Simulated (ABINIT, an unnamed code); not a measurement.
An unnamed-code input for a self-consistent single point of the (001) slab of ZrB2 (cut from a parent of space group no. 191; 6 atoms in the cell) (DFT, PBE, plane waves, default PAW files):

Unnamed-code input:
```yaml
# ZrB2
crystal:
  lattice:
    - [3.170000, 0.000000, 0.000000]
    - [-1.585000, 2.745301, 0.000000]
    - [0.000000, 0.000000, 17.295000]
  atoms:
    - { symbol: Zr, position: [0.000000, 0.000000, 0.448974] }
    - { symbol: Zr, position: [0.000000, 0.000000, 0.653079] }
    - { symbol: B, position: [0.666667, 0.333333, 0.346921] }
    - { symbol: B, position: [0.333333, 0.666667, 0.346921] }
    - { symbol: B, position: [0.666667, 0.333333, 0.551026] }
    - { symbol: B, position: [0.333333, 0.666667, 0.551026] }
basis:
  ecutwfc: 30.9 Ry
kpoints:
  mp_grid:
    grid: [10, 10, 1]
hamiltonian:
  xc: pbe
  pseudopotentials:
    kind: paw
scf:
  occupations:
    method: fermi_dirac
    width: 0.0073 Ry
output:
  forces: true
  eigenvalues: true
  stress: true
```

Q: Write the same calculation as an input for ABINIT.

A: One input that does it (others would too):

```
# ZrB2, JTH v2.0 PBE PAW
pp_dirpath "./"
pseudos "Zr.GGA_PBE-JTH.xml, B.GGA_PBE-JTH.xml"
acell 3*1.0 Angstrom
rprim
         3.1700002714   -0.0000000630    0.0000000000
        -1.5850000811    2.7453007965    0.0000000000
         0.0000000000    0.0000000000   17.2950000000
natom 6
ntypat 2
znucl 40 5
typat 1 1 2 2 2 2
xred
         0.0000000000    0.0000000000    0.4489740000
         0.0000000000    0.0000000000    0.6530790000
         0.6666666667    0.3333333333    0.3469210000
         0.3333333333    0.6666666667    0.3469210000
         0.6666666667    0.3333333333    0.5510260000
         0.3333333333    0.6666666667    0.5510260000
ecut 20
pawecutdg 40
ixc 11
occopt 3
tsmear 0.00367493
nband 24
kptopt 1
ngkpt 10 10 1
nshiftk 1
shiftk 0 0 0
nstep 50
toldfe 1.0e-09
diemac 20
prtwf 0
prtden 0
prtvol 1
```

Basis, cutoffs, solver keys and any potentials are the target program's own. This input uses DFT, PBE, plane waves, PAW (JTH v2.0 PBE PAW). The width in Ry is rounded to four decimals.

The starting cell has typed, rounded lattice constants, without a prior relaxation at this level. The slab is cut from that crystal, and its faces are unrelaxed.
